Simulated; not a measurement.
A structure of Co-slab on hBN (a run towards one local minimum of the spacing) (the planes next to the gap being B/N below and Co above; layers strained to one cell; started ferromagnetic) off equilibrium:

```
CELL_PARAMETERS angstrom
      2.50882     0.00000     0.00000
     -1.25441     2.17270     0.00000
      0.00000     0.00000    27.08500
ATOMIC_POSITIONS crystal
  B  0.33333 0.66667 0.33229
  N  0.66667 0.33333 0.33229
  Co 0.00000 0.00000 0.44674
  Co 0.33333 0.66667 0.52040
  Co 0.00000 0.00000 0.59406
  Co 0.33333 0.66667 0.66771
```
Starting moments (μB, in the order of the record's atoms B N Co Co Co Co): 0.0 0.0 1.7 1.7 1.7 1.7.

These are PBE (plane waves to 420 eV, PAW) values and carry that method's errors. Spin–orbit coupling is left out. Its k-point mesh 21×21×1, Fermi–Dirac width 0.05 eV. A dipole correction is on.

What forces act on the atoms (eV/Å, in the order given)?


| atom | Fx | Fy | Fz |
|---|---|---|---|
| B1 | 0.000 | 0.000 | 0.102 |
| N2 | 0.000 | 0.000 | -0.301 |
| Co3 | 0.000 | 0.000 | 0.521 |
| Co4 | 0.000 | 0.000 | -0.646 |
| Co5 | 0.000 | 0.000 | 0.607 |
| Co6 | 0.000 | 0.000 | -0.282 |
